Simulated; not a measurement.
TlI (Pm-3m): electron mass 0.259 mₑ, hole mass 0.466 mₑ, dielectric constants ε∞ = 8.30 and ε₀ = 45.2, effective LO phonon energy 10.9 meV (band masses from PBEsol with spin-orbit coupling, rigid bands run with cell and atoms relaxed with PBEsol; dielectric constants and zone-centre modes from LDA run with an electronic-structure code on its own relaxed cell).

Problem. Estimate a shallow donor's binding energy, its radius and the Mott density in the hydrogenic model.

Solution. E_d = 13.606 eV × m/ε₀² = 1.72 meV and a = 0.0529 nm × ε₀/m = 9.24 nm; n^(1/3) a = 0.26 gives 2.2e16 cm⁻³. The orbit spans many cells, so the model is sensible.

Problem. Bracket the exciton binding energy.

Solution. The reduced mass is 0.166 mₑ, which gives 1.11 meV with ε₀ and 32.9 meV with ε∞. The phonon energy lies between the two, so neither limit holds, and the model's value lies between them.

Isotropic masses (harmonic means over directions) and a parabolic band; the masses carry the functional's gap error.

Formula and space group known from diffraction (Crystallography Open Database), not checked to be the room-temperature form: TlI (Pm-3m).
